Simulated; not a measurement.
Output of an unnamed-code run (abridged):

```
WARN dft: RAYON_NUM_THREADS=1 ignored (pool sized by the plan → 1); use --threads N
Pseudopotentials: kind: paw
Pseudopotential: Cs, paw, valence charge 9
Pseudopotential: Sb, paw, valence charge 15
Crystal: 4 atoms, lattice volume = 194.630 Å³
Basis set: ecut = 420 eV, 3839 PW (Γ)
Bands: 26, of which v1, the nominal top of the filled ones, is band 21 counted from 1 (20 counted from 0)
Symmetry: 48 space group operations
Space group: Fm-3m (ITA 225), of the structure as read, at distance tolerance 5.8e-5 Å
k-points: 10 of 125
PAW frozen core: Cs, regenerated for the run's functional, and the local potential with it
PAW frozen core: Sb, regenerated for the run's functional, and the local potential with it
Initial density: superposition of atomic densities (neutral atoms: chi_scale 0, normalization atom), corrected by the library's trained network
Initial wavefunctions: pseudopotential atomic-orbital guess
Eigensolver: davidson
Functional: x = slater, c = lda
SCF iter   1: F=—  HF=-22852.208647 eV  |F-HF|=—  |Δ(HF+E_count)|=         —  Δρ=3.82e-3  dr2=1.84e-2  ethr=1.77e-3  ⟨swp⟩=11.0  Hψ=1425  notcnv=0
all-band conjugate gradients solve this SCF's bands
preconditioner: auto → Resta (q_TF=auto, 2.113 Å⁻¹)
SCF iter   2: F=—  HF=-22852.205086 eV  |F-HF|=—  |Δ(HF+E_count)|=   3.56e-3  Δρ=1.88e-3  dr2=5.04e-3  ethr=4.37e-5  ⟨swp⟩=3.7  Hψ=601  notcnv=0  defer=9
SCF iter   3: F=—  HF=-22852.203956 eV  |F-HF|=—  |Δ(HF+E_count)|=   1.13e-3  Δρ=2.54e-4  dr2=1.62e-4  ethr=1.20e-5  ⟨swp⟩=2.7  Hψ=430  notcnv=0  defer=9
SCF iter   4: F=—  HF=-22852.203954 eV  |F-HF|=—  |Δ(HF+E_count)|=   2.80e-6  Δρ=6.58e-5  dr2=3.84e-5  ethr=3.87e-7  ⟨swp⟩=2.3  Hψ=353  notcnv=0  defer=9
SCF iter   5: F=—  HF=-22852.203988 eV  |F-HF|=—  |Δ(HF+E_count)|=   3.45e-5  Δρ=2.37e-5  dr2=8.66e-7  ethr=9.15e-8  ⟨swp⟩=2.0  Hψ=291  notcnv=0  defer=9
SCF iter   6: F=-22852.203988 eV  HF=-22852.203988 eV  |F-HF|=1.09e-8  |Δ(HF+E_count)|=   4.22e-7  Δρ=4.39e-6  dr2=3.85e-8  ethr=2.38e-10  ⟨swp⟩=11.3  Hψ=1382  notcnv=0
SCF 1 converged in 6 iterations: F = -22852.203988 eV  dr2 = 3.85e-8
SCF converged after 6 iterations
Free energy (F): -22852.203988 eV
Harris-Foulkes:  -22852.203988 eV  (|F-HF|=1.09e-8)
Internal energy: -22852.203988 eV  (E = F + TS)
E sigma→0 (E₀):  -22852.203988 eV
Entropy (-TS):   -0.000000 eV (-0.000 meV/atom)
Fermi energy:    6.113968 eV
--- Per-component energies (eV) ---
  E_band       = -352.956257
  E_kinetic    = 636.028578
  E_local      = -2733.508510  (includes V_loc(G=0)·N_el)
  E_nonlocal   = 464.663511
  E_hartree    = 1162.020457
  E_xc         = -656.367855
  E_vxc        = -477.384942  (∫ρ·V_xc dr)
  E_paw        = -19136.358131  (= ΣΔE_a)
  E_vpaw       = -566.794451  (= ΣTr[D̂ρ^β])
  E_aug_tail   = -0.000006  (compensation charges beyond the density's cutoff)
  E_ewald      = -2590.052525
  E_core_change = 1.370492  (= ΣΔE_core)
  E_smearing   = -0.000000  (= −TS)
  E_closure    = 0.000000  (closes the sum)
  Σ components = -22852.203988   (vs F -22852.203988, Δ=0.00e0)
--- Forces (eV/Å), atoms counted from 1 ---
  atom   1  Cs    -0.00000000     0.00000000    -0.00000000
   [... zero for the other atoms too ...]
  max |Σ_I F_I| component: 4.63e-18 eV/Å
--- Stress (GPa, compression-positive) ---
       -1.397832       0.000000       0.000000
       -0.000000      -1.397832      -0.000000
        0.000000       0.000000      -1.397832
  P = ⅓ Tr σ = -1.3978 GPa (-13.978 kbar)
  The stress holds the Pulay correction. Without it, at fixed plane waves, as pw.x and ABINIT print it: P = -1.4030 GPa
--- Band table (eV; the first three rows and the last of 10) ---
  k-point 0: bands = ["-21.1695", "-21.1695", "-21.1695", "-21.1661", "-21.1661", "-17.6123", "-16.7154", "-16.6756", "-4.4950", "-4.4950", "-4.4950", "-3.6911", "-3.6911", "-3.6911", "-3.2592", "-3.2592", "-3.2592", "-1.5090", "5.4433", "5.4433", [...]
  k-point 1: bands = ["-21.1695", "-21.1695", "-21.1695", "-21.1660", "-21.1660", "-17.6071", "-16.7157", "-16.6815", "-4.5239", "-4.5239", "-4.5224", "-3.6458", "-3.6458", "-3.5942", "-3.3863", "-3.2738", "-3.2738", "-1.4024", "5.0828", "5.3945", [...]
  k-point 2: bands = ["-21.1696", "-21.1695", "-21.1695", "-21.1660", "-21.1660", "-17.5986", "-16.7115", "-16.6961", "-4.5654", "-4.5654", "-4.5523", "-3.5755", "-3.5755", "-3.5537", "-3.4528", "-3.2995", "-3.2995", "-1.2839", "5.0157", "5.3755", [...]
  k-point 9: bands = ["-21.1696", "-21.1695", "-21.1695", "-21.1660", "-21.1660", "-17.5934", "-16.7116", "-16.7020", "-4.6853", "-4.5762", "-4.5020", "-3.7433", "-3.4956", "-3.4337", "-3.3521", "-3.3484", "-3.2932", "-1.2487", "5.1303", "5.4723", [...]
```

The structure:

```
CELL_PARAMETERS angstrom
      0.00000     4.59967     4.59967
      4.59967     0.00000     4.59967
      4.59967     4.59967     0.00000
ATOMIC_POSITIONS crystal
  Cs 0.75000 0.75000 0.75000
  Cs 0.25000 0.25000 0.25000
  Cs 0.50000 0.50000 0.50000
  Sb 0.00000 0.00000 0.00000
```

Problem. What input produced this log?

Solution. Other spellings and defaults could give the same log, and not every line can be read from it. The input that was run (DFT, LDA (PW92), plane waves, default PAW files made with PBE):

Unnamed-code input:
```yaml
crystal:
  lattice:
    - [0.000000, 4.599666, 4.599666]
    - [4.599666, 0.000000, 4.599666]
    - [4.599666, 4.599666, 0.000000]
  atoms:
    - { symbol: Cs, position_ang: [6.899499, 6.899499, 6.899499] }
    - { symbol: Cs, position_ang: [2.299833, 2.299833, 2.299833] }
    - { symbol: Cs, position_ang: [4.599666, 4.599666, 4.599666] }
    - { symbol: Sb, position_ang: [0.000000, 0.000000, 0.000000] }
basis:
  ecutwfc: 420.0 eV
kpoints:
  mp_grid: { grid: [5, 5, 5] }
hamiltonian:
  xc: lda
  pseudopotentials: { kind: paw }
scf:
  occupations: { method: fermi_dirac, width: 0.02 eV }
output:
  forces: true
  eigenvalues: true
  stress: true
```

The starting cell comes from a database of computed structures (which also holds hypothetical and non-ambient phases and stackings), without a prior relaxation at this level. Its lattice was rescaled by up to half a per cent. Spin-orbit coupling is off. The unnamed code's pressure includes its estimate of the finite-basis (Pulay) stress.

The unnamed code is an electronic-structure program.
